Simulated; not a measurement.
The parent structure is ZnSiP₂ in the chalcopyrite structure (space group I-42d, No. 122; a = 5.4185 Å, c = 10.5397 Å). Axes: x, y, z lie along a, b, c of the conventional cell.

Structures relaxed with PBE (PAW; 420 eV plane waves; no spin-orbit coupling).

Base:

Simulated powder pattern, Cu Kα1, λ = 1.54056 Å (kinematic, ideal powder, no thermal factors, no anomalous dispersion; the 8 strongest lines at most, above 2 %, up to 2θ = 90°):

| 2θ (°) | I/Imax (%) | hkl |
|---|---|---|
| 18.40 | 13 | (101) |
| 28.78 | 100 | (112) |
| 47.42 | 22 | (220) |
| 48.13 | 42 | (204) |
| 56.42 | 27 | (312) |
| 57.68 | 13 | (116) |
| 77.80 | 10 | (316) |
| 88.81 | 14 | (424) |

The change: tensor shear ε_xz = +1.20 % (engineering shear γ = 0.0240); the atoms relax in the strained cell.

After the change:

Simulated powder pattern, Cu Kα1, λ = 1.54056 Å (kinematic, ideal powder, no thermal factors, no anomalous dispersion; the 8 strongest lines at most, above 2 %, up to 2θ = 90°):

```json
[
 {"2θ (°)": "28.55", "d (Å)": "3.124", "I/Imax (%)": "100", "hkl": "(112)"},
 {"2θ (°)": "29.03", "d (Å)": "3.074", "I/Imax (%)": "100", "hkl": "(1 1 -2)"},
 {"2θ (°)": "47.42", "d (Å)": "1.916", "I/Imax (%)": "43", "hkl": "(220)"},
 {"2θ (°)": "47.53", "d (Å)": "1.912", "I/Imax (%)": "22", "hkl": "(204)"},
 {"2θ (°)": "48.14", "d (Å)": "1.889", "I/Imax (%)": "42", "hkl": "(024)"},
 {"2θ (°)": "48.75", "d (Å)": "1.866", "I/Imax (%)": "20", "hkl": "(2 0 -4)"},
 {"2θ (°)": "56.02", "d (Å)": "1.640", "I/Imax (%)": "14", "hkl": "(312)"},
 {"2θ (°)": "56.29", "d (Å)": "1.633", "I/Imax (%)": "14", "hkl": "(132)"}
]
```

The indices refer to the base's conventional cell; one index is shown for lines that coincide. The space group is now C2 (No. 5).

No phonon test of stability was made.
